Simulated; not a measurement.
## beta Si3N4: the defect Ge_Si

These are PBE, PAW (plane waves to 420 eV) values and carry that method's errors. A 1×1×3 supercell of 84 sites was used; the energies come from a 2×2×2 shifted sampling of its zone. Site at the start: the Si(2,4-fold) site. Energies of charged states are corrected for periodic images (point charge plus alignment at distant sites). Dielectric constants: PBE linear response of the host. Host gap at this level: 4.25 eV. These values are not converged in cell size to better than tenths of an eV. The semilocal functional narrows the gap, so deep levels can fall outside it. Spin–orbit coupling is left out. Each state is the lowest found from its start.

Formation energies E_f are given with the Fermi level at the valence-band maximum. Chemical conditions: N-rich (Δμ(Si) = -2.47 eV, Δμ(Ge) = -0.009 eV, bounded by Ge3N4 (P31c); only phases computed here count, gases as isolated molecules at 0 K). Reference phases: Ge: germanium, Si: silicon.

```tsv
charge	moment (μB)	largest move off a lattice site (Å)	image correction with alignment (eV)	E_f, N-rich (eV)
+1*	1.0	0.09	–	–
0	not spin-polarised	0.09	0.00	0.12
−1*	1.0	0.24	–	–
```

* At charge +1 holes occupy the valence band and aren't localised at the defect: such a state is shallow or no state of the defect, and this cell gives it no level. At charge −1 the added electron fills a level split off below the host's conduction band, and the lattice distorts by up to 0.24 Å, which points to at least partial localisation; no formation energy is given for this state.

Flagged in the runs: a doubtful potential alignment, a host whose relaxation on this sampling wasn't shown to rest, a strain field that reaches the edge of the cell.

All states together cost around 90 core-minutes (rough).
